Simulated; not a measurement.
Terminations of the (111) surface of silicon, measured from the surface 'H on every dangling bond'. Atoms come from or go to: B: alpha boron, C: graphite, Cl: ½ Cl2(g), F: ½ F2(g), Ge: germanium, H: ½ H2(g), Si: silicon. ΔE is the energy of forming the row's surface from that one (negative: more stable at these reservoirs); the vacuum level's shift is aligned on the shared bottom. No zero-point or thermal terms. These are constructed structures in small cells; real faces may alloy, dewet or reconstruct in larger ones, and not all known structures of the face are among them. Slabs of about 14 Å, Fermi-Dirac smearing of 0.025 eV. Bottom of the slabs: built like the top, H on every dangling bond, free. Relaxed from the named starts with such symmetry as they have, on meshes of like density; energies extrapolated to zero smearing; spin only where a row says so; no spin-orbit coupling, no U. The uncapped surfaces with Ge were run without spin, and those with whole layers of Ge were also kept flat by symmetry, so magnetic or buckled states of them may lie lower. Brackets mark spin-polarised runs, whose order is one that fits the cell. Where a second, spin-polarised start was run, the lower counts. A dash marks a value that is undefined for that row (no clear gap, or no work function of a gapped slab) or was not read reliably on its mesh.

These are PBE (plane waves to 420 eV, PAW) values and carry that method's errors.

```tsv
surface	atoms added per 1x1	ΔE per 1x1 (eV)	shift of the vacuum level (eV)	work function (eV)
Ge on one of 4 atoms of the third shell, no caps (like top atoms buckled by 0.6 Å)	+0.25 Ge, -1 H, -0.25 Si	1.19	0.31	4.74
Ge on all atoms bonded under the surface atoms, no caps	+1 Ge, -1 H, -1 Si	(withheld)	0.42	4.67
F on every dangling bond	+1 F, -1 H	-3.57	1.95	–
no caps [spin, 4.0 μB a cell]	-1 H	1.13	0.18	–
Ge on the surface atoms and those under them, H on every dangling bond	+2 Ge, -2 Si	0.28	0.01	–
C on one of 4 surface atoms, H on every dangling bond	+0.25 C, -0.25 Si	(withheld)	-0.21	–
B on one of 4 surface atoms (three bonds, no cap there), H on every dangling bond elsewhere	+0.25 B, -0.25 H, -0.25 Si	0.40	0.06	–
Ge on the surface atoms and those under them, no caps	+2 Ge, -1 H, -2 Si	1.11	0.61	5.21
C on one of 4 surface atoms, Cl on every dangling bond	+0.25 C, +1 Cl, -1 H, -0.25 Si	-0.81	1.04	–
one Cl, on a one-bond Si at depth 0.0 Å [spin, 1.0 μB a cell]	+0.25 Cl, -1 H	0.44	0.59	–
C on one of 4 atoms under the surface, H on every dangling bond	+0.25 C, -0.25 Si	0.37	-0.09	–
B on one of 4 atoms under the surface, no caps (like top atoms buckled by 1.1 Å) [spin start, no net moment]	+0.25 B, -1 H, -0.25 Si	1.13	0.01	4.48
```

**Question.** Some entries are withheld; supply them.

**Answer.** 
- Ge on all atoms bonded under the surface atoms, no caps, ΔE per 1x1 (eV): 1.33
- C on one of 4 surface atoms, H on every dangling bond, ΔE per 1x1 (eV): 0.27
